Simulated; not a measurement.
An input (PBE, PAW, cutoff 420 eV, spin-orbit coupling left out):

Input:
```yaml
crystal:
  lattice:
    - [4.3743922815, 0, 0]
    - [0, 6.1863248916, 0]
    - [0, 0, 23.7487845629]
  atoms:
    - { symbol: As, position: [0.75, 0.5, 0.3158056354] }
    - { symbol: In, position: [0.25, 0.25, 0.3158056354] }
    - { symbol: As, position: [1.25, 1, 0.4079028177] }
    - { symbol: In, position: [0.75, 0.75, 0.4079028177] }
    - { symbol: As, position: [1.75, 1.5, 0.5] }
    - { symbol: In, position: [1.25, 1.25, 0.5] }
    - { symbol: As, position: [2.25, 2, 0.5920971823] }
    - { symbol: In, position: [1.75, 1.75, 0.5920971823] }
    - { symbol: As, position: [2.75, 2.5, 0.6841943646] }
    - { symbol: In, position: [2.25, 2.25, 0.6841943646] }
basis: { ecutwfc: 420, ecutrho_ratio: 4, xc_grid: 2, fft_grid_basis: typed }
kpoints: { mp_grid: { grid: [8, 6, 1] } }
hamiltonian:
  xc: pbe
  dispersion: none
  pseudopotentials: { kind: paw }
scf: { occupations: { method: fermi_dirac, width: 0.05 }, convergence: { dr2_threshold: 0.000000001 } }
relax: { f_tol: 0.01, max_steps: 50 }
output: { forces: true, stress: true }
checkpoint: { write: state.ck, write_every: 1000 }
```

Problem. Which symmetry and how many k-points will the program report, and about how many plane waves at Γ?

Solution. Space group Pmm2 (ITA 25) with 4 operations, k-points 20 of 48, and 12545 plane waves at Γ.

No phonon test of stability was made. The cell was made from InAs in the zinc blende structure (space group F-43m, No. 216) by this change: a free-standing slab of 5 layers (10 atoms, 2 a layer) is cut normal to [110], with 15 Å of vacuum and the in-plane cell held at bulk.
